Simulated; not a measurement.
Consider Sr in the fcc (Cu type) structure (space group Fm-3m, No. 225; a = 5.923 Å). Axes: x, y, z lie along the cube axes.

Perturbation: tensile biaxial strain of 2.16 % in the plane normal to [110], as in epitaxy on a mismatched substrate; the out-of-plane cell vector and the atoms relax.

Levels (PAW): PBEsol (420 eV, scalar-relativistic without spin-orbit coupling); r2SCAN (500 eV, no spin-orbit coupling).

The geometry is relaxed with PBEsol.

```
Quantity           Result
---------------  --------
PBEsol pressure  -0.4 GPa
```

With r2SCAN at the same geometry, the pressure grows by 1.1 GPa to 0.7 GPa.

A biaxial case was relaxed in a doubled cell and then solved in the primitive one. Single points use the geometry relaxed with PBEsol. Their cutoffs differ, which shifts pressures a little. No phonon test of stability was made.
